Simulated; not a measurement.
An input (r2SCAN, PAW, 500 eV (scalar-relativistic without spin-orbit coupling), earlier PAW set):

Input:
```yaml
crystal:
  lattice:
    - [3.075476468, 0, 0]
    - [0, 5.048593463, 0]
    - [0, 0, 18.5512543334]
  atoms:
    - { symbol: Si, position: [0.5, 0.9995028682, 0.4042853311] }
    - { symbol: C, position: [0.5, 0.3752971318, 0.4042853311] }
    - { symbol: Si, position: [1, 0.4995028682, 0.4521426655] }
    - { symbol: C, position: [1, 0.8752971318, 0.4521426655] }
    - { symbol: Si, position: [1, 0.9995028682, 0.5478573345] }
    - { symbol: C, position: [1, 0.3752971318, 0.5478573345] }
    - { symbol: Si, position: [1.5, 0.4995028682, 0.5957146689] }
    - { symbol: C, position: [1.5, 0.8752971318, 0.5957146689] }
basis: { ecutwfc: 500, ecutrho_ratio: 4, xc_grid: 4, fft_grid_basis: typed }
kpoints: { mp_grid: { grid: [11, 7, 1] } }
hamiltonian:
  xc: r2scan
  dispersion: none
  pseudopotentials: { paw: { folder: ./paw }, kind: paw }
scf: { occupations: { method: fermi_dirac, width: 0.05 }, convergence: { dr2_threshold: 0.0000000008 } }
relax: { f_tol: 0.01, max_steps: 50 }
output: { forces: true, stress: true }
checkpoint: { write: state.ck, write_every: 1000 }
```

Q: Which symmetry and how many k-points will the program report, and about how many plane waves at Γ?

A: Space group Pmc21 (ITA 26) with 4 operations, k-points 24 of 77, and 7327 plane waves at Γ.

No phonon test of stability was made. The cell was made from SiC in the wurtzite structure (space group P6_3mc, No. 186) by this change: a free-standing slab of 2 layers (8 atoms, 4 a layer) is cut normal to the Cartesian y axis of the wurtzite cell (the z axis of the input above), with 15 Å of vacuum and the in-plane cell held at bulk.
